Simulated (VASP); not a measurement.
**NaF: energy against volume**

NaF (rock salt, Fm-3m, 12.407 Å³/atom and stress up to 0.12 GPa in the unstrained cell, whose volume wasn't relaxed, cube axes along x, y and z) under an equal strain ε along all three axes. PBEsol in VASP (plane waves, PAW), 600 eV, 12×12×12 Γ-centred mesh, Gaussian smearing 0.05 eV; ions are relaxed, or left where forces stay under 0.02 eV/Å, within the symmetry of each cell.

Here V stands for volume and E for E less E0. The pressures come from the stress tensor without a correction for the Pulay stress of the finite plane-wave basis, and lie somewhat below those from the slope of E; near zero even the sign can differ.

```
volume (Å³/atom)  E less E0 (meV/atom)  pressure (GPa)
----------------  --------------------  --------------
11.3232                              ?               ?
11.6770                           8.44            3.31
11.8566                           4.85            2.35
12.0381                           2.28            1.47
12.2214                           0.70            0.65
12.4066                           0.00           -0.12
12.5936                           0.17           -0.83
12.7825                           1.17           -1.49
12.9733                           2.93           -2.10
13.1660                           5.43           -2.66
```

Question: Using the third-order Birch-Murnaghan form, a cubic in V^(-2/3), estimate the missing E at V = 11.3232 from the other rows, showing the fit.

Answer: With u = V^(-2/3) - 0.187, the rows have u = 0.007288, 0.005321, 0.003383, 0.001475, -0.000406, -0.002258, -0.004082, -0.005880, -0.007652. Least squares gives E = 0.074 + 233.12·u + 123736·u² + 238267·u³. Residuals (row less fit): 0.003, -0.004, -0.008, 0.012, 0.000, -0.006, 0.002, -0.003, 0.001; standard error 0.007 (degrees of freedom: 5). Its minimum lies at u = -0.000945, so V0 = (0.186055)^(-3/2) = 12.46. There d²E/du² = 246100 and d³E/du³ = 1430000, so B0 = (4/9) × 12.46^(-7/3) × 246100 × 0.160218 = 48.7 GPa (the last factor turns the table's units into GPa), and B0' = 4 + (2/3) × 0.186055 × (1430000)/246100 = 4.7. B0' rests on the cubic coefficient alone and has a standard error of 0.1 from these residuals. At the withheld row, u = 0.011314, so E = 0.074 + 233.12 × 0.011314 + 123736 × 0.011314² + 238267 × 0.011314³ = 18.896 meV/atom. The calculation gives 18.86 meV/atom, 0.036 meV/atom below the prediction (0.2 % of the range of E in the table). The row lies outside the fitted rows, so this is an extrapolation. From the scatter of the fitted rows alone, a prediction at this place has a standard error of 0.036 meV/atom, so the miss is 1.0 times that.

Other structures, which can take over under pressure, weren't tried. The same form fitted to the pressure column gives B0' = 4.6; series where the two differ by over 0.4 aren't shown. Rows are the converged runs of the series near zero and its far end, less any whose ions stayed unrelaxed beside relaxed ones; series whose fitted rows scatter by over a few per cent of the range, as at a crossing or softening among them, aren't shown in this form.
